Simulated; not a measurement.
## F on the 1x1 (101) surface of anatase TiO2 (cut with top plane O), one in a 2x1 cell, started at the site 'top O'

Computed with r2SCAN, at the PBE geometry and the start's symmetry (plane waves to 500 eV, PAW).

Slab: 37 atoms, 9.4 Å thick at the start under the adsorbate (thin: gaps and levels are the slab's own); k 3x4x1, smearing 0.01 eV, dipole-corrected; single point; no symmetry held, on the structure that PBE left; spin-polarised, ending with about 1.0 μB a cell; orders that need a larger cell were not tried, no spin-orbit, no U, no dispersion correction. The program's check for a lower electronic state was not made.

```
Item                                                                                                                                                            Value
----------------------------------------------------------------------------------------------------------------------  ---------------------------------------------
energy of the end state, in which the adsorbate broke or entered a bond of the host, against ½ F2(g) at the same level                                     4.7 kJ/mol
gap of the slab on its k-mesh                                                                                                                                 0.40 eV
highest filled level below the top vacuum level                                                                                                               8.43 eV
change of the step from the bottom to the top vacuum level, against the clean slab                                                                            0.53 eV
height of the binding atom over the mean of the host atoms within 0.3 Å of the top one                                                                        0.702 Å
magnetic moment of the cell                                                                                                                                   1.00 μB
note                                                                                                                    the adsorbate left its starting site by 1.5 Å
```

A negative adsorption energy means that the adsorbate is more stable on the surface than in its reference.
